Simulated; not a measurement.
```
Mg
1.0
    3.19841     0.00000     0.00000
   -1.59920     2.76990     0.00000
    0.00000     0.00000    20.86762
Mg
8
Direct
  0.00000   0.00000   0.99960
  0.33333   0.66667   0.12439
  0.66667   0.33333   0.24967
  0.00000   0.00000   0.37491
  0.33333   0.66667   0.50009
  0.66667   0.33333   0.62533
  0.00000   0.00000   0.75061
  0.33333   0.66667   0.87540
```

Level of theory: PBE (plane waves to 420 eV, PAW). No spin–orbit coupling. Its k-point mesh 27×27×6, Fermi–Dirac width 0.1 eV.

**Question.** This stack holds a planar fault. Which, and at what energy?

**Answer.** 1 × intrinsic fault in 3C of Mg (in a parent form that need not be the stable one), layers hcccccch; about -65 mJ/m² each.
